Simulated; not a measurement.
Consider this model of liquid or glassy (it is in mid-quench) hafnium silicate (Hf₁₀Si₁₀O₄₀). The frame is taken from the quench, at a set temperature of 1485 K (mean kinetic temperature of the ramp that ends there 1714 K), run with the CHGNet potential and a short-range wall. O atoms were pushed apart under 1.9 Å during the dynamics, to hinder bonds among them. The volume is set by the preparation, not predicted. It is a model cell: composition and starting density were chosen by hand, and all elements were melted together. The stretch lasted under a few ps.

```xyz
60
Lattice="9.3881 0.0000 0.0000 0.0000 9.3881 0.0000 0.0000 0.0000 9.3881" Properties=species:S:1:pos:R:3 pbc="T T T"
Hf     3.9528     6.7973     4.1587
Hf     8.2827     4.3490     2.0874
Hf     6.7627     1.9784     4.4201
Hf     8.6878     4.0171     7.1016
Hf     6.7721     6.2983     9.0345
Hf     1.3657     3.1632     0.5293
Hf     1.7558     0.9016     6.9950
Hf     3.2480     5.5263     8.6117
Hf     0.2613     7.3074     7.0811
Hf     3.4410     3.0888     3.5901
Si     9.3243     1.1542     2.3751
Si     4.6278     1.7173     1.4550
Si     4.5209     8.9464     8.5662
Si     4.3736     3.3253     6.6859
Si     6.5385     2.4827     8.8195
Si     7.9801     0.0864     9.2521
Si     1.0943     5.1818     4.3271
Si     6.2399     8.4409     6.2394
Si     5.4003     5.5041     2.1732
Si     1.3970     8.9552     4.2727
O      0.2395     9.0821     3.0680
O      7.5607     3.0065     5.7006
O      3.8784     4.8976     3.1535
O      0.4019     8.4375     5.4785
O      8.1589     2.1984     3.0352
O      4.8653     2.9636     5.0714
O      7.3743     6.0493     1.3670
O      5.2060     2.4466     7.8655
O      7.4195     7.5811     6.7527
O      3.0744     0.0186     7.9096
O      8.4363     5.9208     7.9160
O      5.0246     7.3965     5.5425
O      1.9806     6.6831     7.6471
O      4.5222     7.3579     8.6641
O      4.4178     1.3886     2.9945
O      5.2852     6.9912     2.9051
O      1.7408     5.0687     0.4376
O      4.8983     5.1547     0.6959
O      9.0209     3.8346     0.4297
O      1.7531     6.7432     4.0669
O      7.1582     3.9637     8.5248
O      6.1469     2.3289     1.0681
O      6.8048     0.0517     5.0013
O      2.4255     4.2010     4.7893
O      3.5640     3.0095     1.2472
O      4.5083     0.2632     0.6442
O      6.3686     4.4632     2.9960
O      0.4597     4.9416     2.9150
O      1.3079     2.1173     2.2134
O      0.1567     9.0569     8.3231
O      2.9194     2.8634     7.1031
O      4.5549     4.8729     7.2828
O      7.2581     1.1744     8.2659
O      5.5533     0.0578     7.3258
O      0.4833     2.4254     8.0234
O      7.0340     8.0899     9.3162
O      1.8980     1.1141     4.9449
O      2.8127     8.6462     3.5697
O      9.3616     5.3189     5.6647
O      8.5705     0.8220     1.0298
```

These are PBE, scalar-relativistic without spin-orbit coupling (plane waves to 420 eV, PAW) values and carry that method's errors. Sampling: the zone centre alone; Fermi-Dirac width 0.1 eV; no spin polarisation.

**Question.** What static pressure (without the ions' kinetic part) does the frame have on this sampling and cutoff?

**Answer.** 3.94 GPa

**Question.** What forces act on the atoms?

**Answer.** 
| atom | Fx | Fy | Fz |
|---|---|---|---|
| Hf1 | -6.08 | 2.17 | 0.25 |
| Hf2 | -4.19 | 0.29 | 0.95 |
| Hf3 | -3.29 | -2.41 | -0.13 |
| Hf4 | -0.19 | -0.86 | 0.94 |
| Hf5 | -2.93 | -2.72 | -4.39 |
| Hf6 | 3.18 | -0.34 | -3.05 |
| Hf7 | -2.76 | 3.51 | -0.85 |
| Hf8 | 1.47 | 2.92 | 0.76 |
| Hf9 | -2.53 | 0.54 | 0.07 |
| Hf10 | -1.13 | -1.48 | -0.96 |
| Si11 | 1.05 | -0.47 | 2.59 |
| Si12 | -0.23 | -0.25 | -2.11 |
| Si13 | -0.24 | 0.65 | -1.83 |
| Si14 | 1.89 | -0.23 | 1.90 |
| Si15 | -2.79 | 1.41 | -0.44 |
| Si16 | 0.73 | -4.21 | -6.86 |
| Si17 | 2.92 | 3.83 | 3.71 |
| Si18 | -1.71 | 0.19 | -2.98 |
| Si19 | -0.59 | -0.71 | 2.27 |
| Si20 | 1.57 | -0.44 | -1.21 |
| O21 | -0.33 | 2.29 | -0.50 |
| O22 | 1.95 | 1.51 | 2.54 |
| O23 | 2.53 | 2.20 | -1.91 |
| O24 | 1.37 | 1.18 | 1.06 |
| O25 | 1.56 | 0.22 | -0.59 |
| O26 | 0.03 | 0.01 | 1.87 |
| O27 | 1.14 | -1.40 | 2.51 |
| O28 | 0.05 | 0.75 | -0.49 |
| O29 | 0.98 | -0.59 | 0.59 |
| O30 | 0.66 | -0.56 | 0.66 |
| O31 | 1.08 | -1.95 | 1.22 |
| O32 | 2.14 | 1.84 | 2.82 |
| O33 | 0.75 | -0.54 | -0.34 |
| O34 | 0.24 | -2.23 | 0.55 |
| O35 | 2.02 | 0.06 | 1.16 |
| O36 | 2.26 | -0.53 | -3.59 |
| O37 | 1.58 | -0.97 | -0.55 |
| O38 | 0.71 | 1.36 | -1.37 |
| O39 | -1.73 | -0.16 | 1.09 |
| O40 | -0.76 | -3.82 | 1.68 |
| O41 | -0.61 | -0.43 | -0.99 |
| O42 | -0.03 | -0.24 | -1.17 |
| O43 | -0.57 | 1.97 | -0.07 |
| O44 | -4.44 | 0.90 | 1.16 |
| O45 | -0.40 | -1.73 | 0.08 |
| O46 | 0.42 | 1.23 | 0.05 |
| O47 | 1.11 | -1.16 | -0.02 |
| O48 | 0.00 | -1.10 | -0.33 |
| O49 | -1.63 | -1.07 | 0.82 |
| O50 | -1.31 | -0.50 | -0.10 |
| O51 | -2.59 | -1.41 | 0.12 |
| O52 | 0.01 | -0.95 | -1.83 |
| O53 | 2.29 | -0.12 | 1.30 |
| O54 | -1.91 | -1.87 | 0.59 |
| O55 | 1.15 | 0.56 | -1.13 |
| O56 | 2.22 | 6.02 | 1.45 |
| O57 | -0.86 | -0.34 | 1.17 |
| O58 | 2.02 | -0.58 | 0.56 |
| O59 | 1.57 | -0.77 | -1.26 |
| O60 | 1.18 | 1.51 | 2.53 |
(forces in eV/Å)
